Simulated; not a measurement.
**ZnInGaO4: pressure series**

Base system: ZnInGaO4 (space group R3m, No. 160; a = 3.3150 Å, c = 25.7543 Å (hexagonal axes)). This is an ordered model with Ga and Zn in separate layers; in the real crystal (R-3m) they share one site at random.

Cell and atoms are relaxed at each pressure.

Computed with PBEsol, no spin-orbit coupling, earlier PAW set.

Notes on the quantities. enthalpy: H = E + PV relative to the base's energy.

| case | lattice parameter a | band gap | enthalpy |
|---|---|---|---|
| base | 3.315 Å | 1.17 eV | – |
| pressure 0.9 GPa | 3.309 Å | 1.19 eV | +0.07 eV/atom |
| pressure 2.1 GPa | 3.302 Å | 1.22 eV | +0.15 eV/atom |
| pressure 4.5 GPa | 3.288 Å | 1.27 eV | +0.32 eV/atom |
| pressure 9 GPa | 3.264 Å | ? | +0.64 eV/atom |
| pressure 15 GPa | ? | 1.45 eV | +1.05 eV/atom |
| pressure 22.5 GPa | 3.205 Å | 1.58 eV | +1.55 eV/atom |
| pressure 30 GPa | ? | 1.69 eV | +2.04 eV/atom |

Problem. Fill in the withheld entries from the trend.

Solution. 
- pressure 9 GPa, band gap: 1.36 eV
- pressure 15 GPa, lattice parameter a: 3.236 Å
- pressure 30 GPa, lattice parameter a: 3.178 Å

Load acts through the strain it causes; cell and atoms are relaxed under it. No phonon test of stability was made. No other phases were tried under pressure.
